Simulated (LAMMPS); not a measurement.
LAMMPS 22 Jul 2025, classical MD, Born-Mayer-Huggins in the Tosi-Fumi form: NaCl, 21952 atoms.

- task: MD, nve
- potential: Born-Mayer-Huggins in the Tosi-Fumi form
- copies of the repeat unit: 14×14×14
- shape (slab and sphere leave vacuum in the box): bulk
- temperature: 900 K
- steps: 400
- timestep: 2 fs
- thermo: 100
- kspace_style: pppm
- kspace_accuracy: 0.0001
- pair cutoff: 10 Å
- newton: on (default)
- atom_modify sort (bins of 2 Å where set): 1000 (default)
- comm_style: brick (default)
- kspace_modify: order 5 diff ik (default)
- box: 79.0 × 79.0 × 79.0 Å
- start: generated rock salt lattice, warmed in an untimed run
- compared values: energy and forces of the first step, drift over the run

Machine: one whole node, Arm Neoverse V2, 96 cores on 1 socket, no SMT, 1 L3 cache group; 94 cores' worth of CPU time may be used.

Times are wall-clock medians of two to five runs, from launch to exit, with nothing else on the machine. Unless noted, each process is bound to its own block of adjacent cores. The times hold for this build (PyPI wheel: MPICH, OPENMP and OPT packages). Scratch files lie in a memory file system. A preparatory run goes ahead and isn't timed.

All on 32 ranks. The candidates, on 32 cores each, agree within 1.0 meV/atom in energy, 10 meV/Å in forces on 48 atoms, 0.20 meV an atom in drift of the total energy:
A. skin = 4 Å, neigh_modify = every 1 delay 0 check yes
B. skin = 2 Å, neigh_modify = every 1 delay 0 check yes
C. skin = 0.5 Å, neigh_modify = every 1 delay 0 check yes
D. skin = 2 Å, neigh_modify = every 1 delay 0 check no

Which choice gives the shortest wall time?

C and B, at 1.2 s to 1.3 s, level within 8 % or the scatter of repeats. At the other end D takes 1.8× as long.

```
candidate  wall time            repeats  neighbour list builds
---------  ---------  -----------------  ---------------------
C              1.2 s  3 runs within 1 %                     78
B              1.3 s  3 runs within 1 %                     18
A              1.3 s  3 runs within 1 %                      1
D              2.2 s  3 runs within 1 %                    400
```

From the slowest to the fastest: Rebuilds go from 400 to 78, Neigh from 0.83 to 0.11 s and Pair from 0.64 to 0.5 s.
